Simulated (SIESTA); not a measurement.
A user runs SIESTA on ZnGa₂O₄ (Fd-3m, 14 atoms in the cell) and asks whether the run is sound. The aim is a self-consistent single point with DFT, GGA revPBE, numerical atomic orbitals DZP, PseudoDojo PBE standard norm-conserving potentials (rewritten from UPF to PSML).

The input file:

```
# files in the folder: Zn.psml Ga.psml O.psml (PseudoDojo PBE standard)
SystemName  Zn2Ga4O9
SystemLabel ZnGa2O4

NumberOfAtoms                15
NumberOfSpecies              3
%block ChemicalSpeciesLabel
  1 30 Zn
  2 31 Ga
  3 8 O
%endblock ChemicalSpeciesLabel
LatticeConstant              1.0 Ang
%block LatticeVectors
     0.000000000    4.165000000    4.165000000
     4.165000000    0.000000000    4.165000000
     4.165000000    4.165000000    0.000000000
%endblock LatticeVectors
AtomicCoordinatesFormat      Fractional
%block AtomicCoordinatesAndAtomicSpecies
     0.000000000    0.000000000    0.000000000  1
     0.250000000    0.250000000    0.250000000  1
     0.625000000    0.125000000    0.625000000  2
     0.125000000    0.625000000    0.625000000  2
     0.625000000    0.625000000    0.125000000  2
     0.625000000    0.625000000    0.625000000  2
     0.387000000    0.839000000    0.387000000  3
     0.411000000    0.863000000    0.863000000  3
     0.387000000    0.387000000    0.839000000  3
     0.863000000    0.411000000    0.863000000  3
     0.387000000    0.387000000    0.387000000  3
     0.863000000    0.863000000    0.863000000  3
     0.839000000    0.387000000    0.387000000  3
     0.863000000    0.863000000    0.411000000  3
     0.856447000    0.295330000    0.462512000  3
%endblock AtomicCoordinatesAndAtomicSpecies

XC.functional                GGA
XC.authors                   revPBE
PAO.BasisSize                DZP
PAO.EnergyShift              0.005 Ry
MeshCutoff                   400 Ry
%block kgrid.MonkhorstPack
    3   0   0  0.0
    0   3   0  0.0
    0   0   3  0.0
%endblock kgrid.MonkhorstPack
OccupationFunction           MP
OccupationMPOrder            0
ElectronicTemperature        0.02 eV

MaxSCFIterations             150
SCF.Mixer.Method             Broyden
SCF.Mixer.Weight             0.25
SCF.Mixer.History            8
SCF.DM.Tolerance             1.0E-05
Diag.ParallelOverK           true
WriteForces                  true
Charge.Mulliken              end
```

Output, abridged:

```
reinit: Reading from file input.fdf

reinit: System Name: Zn2Ga4O9
reinit: System Label: ZnGa2O4

coor:   Atomic-coordinates input format  =     Fractional

siesta: Atomic coordinates (Bohr) and species
siesta:      0.00000   0.00000   0.00000  1        1
   [... lines left out ...]
outcell: Cell volume (Ang**3)        :    144.5024
siesta: WARNING: Atoms    13    15 too close: rij =    0.500000 Ang
siesta: WARNING: Atoms    28    30 too close: rij =    0.500000 Ang
siesta: WARNING: Atoms    43    45 too close: rij =    0.500000 Ang
siesta: WARNING: Atoms    58    60 too close: rij =    0.500000 Ang
siesta: WARNING: Atoms    73    75 too close: rij =    0.500000 Ang
siesta: WARNING: Atoms    88    90 too close: rij =    0.500000 Ang
   [... 114 lines left out ...]
siesta: WARNING: Atoms  1813  1815 too close: rij =    0.500000 Ang
siesta: WARNING: Atoms  1828  1830 too close: rij =    0.500000 Ang
siesta: WARNING: Atoms  1843  1845 too close: rij =    0.500000 Ang
siesta: WARNING: Atoms  1858  1860 too close: rij =    0.500000 Ang
siesta: WARNING: Atoms  1873  1875 too close: rij =    0.500000 Ang
new_DM -- step:     1
Initializing Density Matrix...

Attempting to read DM from file... Failed...
DM filled with atomic data:

InitMesh: MESH = 60 x 60 x 60 = 216000
InitMesh: Mesh cutoff (required, used) =   400.000   430.166 Ry

stepf: Methfessel-Paxton step function
       Using Hermite-Gauss polynomials of order  0
        iscf     Eharris(eV)        E_KS(eV)     FreeEng(eV)     dDmax    Ef(eV) dHmax(eV)
   scf:    1   -23245.516757   -23477.498732   -23477.498732  3.171096 -1.363967 43.612934
   scf:    2   -23572.415938   -23548.811651   -23548.812977  0.665926 -1.768377  5.096198
   scf:    3   -23551.376404   -23550.360714   -23550.362029  0.164503 -1.731127  2.340279
   scf:    4   -23550.874677   -23550.662000   -23550.663655  0.134062 -1.764921  0.658709
   scf:    5   -23550.765339   -23550.716834   -23550.718408  0.073830 -1.830529  0.288708
   [... 8 lines left out ...]
   scf:   14   -23550.732698   -23550.732697   -23550.734220  0.000024 -1.908393  0.000245
   scf:   15   -23550.732698   -23550.732698   -23550.734220  0.000016 -1.908413  0.000160
   scf:   16   -23550.732698   -23550.732698   -23550.734220  0.000011 -1.908426  0.000101
   scf:   17   -23550.732698   -23550.732698   -23550.734220  0.000008 -1.908435  0.000066
SCF Convergence by DM+H criterion
max |DM_out - DM_in|         :     0.0000081868
max |H_out - H_in|      (eV) :     0.0000664401
SCF cycle converged after 17 iterations

Using DM_out to compute the final energy and forces

siesta: E_KS(eV) =           -23550.7327

siesta: E_KS - E_eggbox =    -23550.7327

siesta: Atomic forces (eV/Ang):
     1   -0.354624    0.397833    0.154117
     2   -4.187973    3.778616    5.489337
     3   -0.582089   -1.700999  -17.278429
     4   -0.100363    0.023614   -0.015559
     5   -0.318403   -6.050711    0.234984
     6    8.761550   -0.712789    1.684551
     7    0.147946   -0.413034    0.287998
     8    0.044168   -0.119191   -0.074944
     9   -0.279473    0.452733    0.097872
    10   -1.020542    0.467405   -0.401955
   [... lines left out ...]
siesta: FreeEng =    -23550.734220
siesta: Cell volume =        144.502384 Ang**3
siesta:        3092.50173871        352.82947797  kBar
   [... lines left out ...]
     5     0.567752   12.432248  Ga
     6     0.438243   12.561757  Ga
     7    -0.788370    6.788370  O
     8    -0.850749    6.850749  O
     9    -0.781397    6.781397  O
    10    -0.790085    6.790085  O
    11    -0.770929    6.770929  O
    12    -0.832313    6.832313  O
    13     0.245536    5.754464  O
    14    -0.785917    6.785917  O
    15     0.325262    5.674738  O
 Total    -0.000000
```

Q: Is anything amiss in this input, and did it matter?

A: The run is not sound. The fault is one atom entered twice. Two nuclei at or near one point give a huge ion-ion repulsion and overlapping cores, and the electron count is too high as well. To fix it, remove the duplicate atom. The run converged in 17 iterations without an error; against the sound input the pressure goes from 15.26 to 309.3 GPa, the largest force goes from 0.554 to 1395 eV/Å and no clean gap remains on the mesh (levels overlap or are partly filled), against 2.89 eV before. The full log also holds: “siesta: WARNING: Atoms    13    15 too close: rij =    0.500000 Ang” and “siesta: WARNING: Atoms    28    30 too close: rij =    0.500000 Ang”.

An input that runs soundly differs in these lines (not the only fix; some lines may just follow from the change or write a value another way):
```diff
-SystemName  Zn2Ga4O9
+SystemName  ZnGa2O4
-NumberOfAtoms                15
+NumberOfAtoms                14
-     0.856447000    0.295330000    0.462512000  3
```

With that input, the run converged in 14 iterations: free energy E − TS -23310.3597 eV; top of the valence band (on the code's own zero) -6.41 eV; gap on the k-point mesh 2.89 eV; pressure 15.26 GPa; largest force (vector length) 0.554 eV/Å (DFT, GGA revPBE, numerical atomic orbitals DZP, PseudoDojo PBE standard norm-conserving potentials (rewritten from UPF to PSML)).

On the sound input: the starting cell has typed, rounded lattice constants, without a prior relaxation at this level. Values carry the incompleteness of an atom-centred basis. With a pressure of about 15 GPa the cell is away from its equilibrium volume at this level.
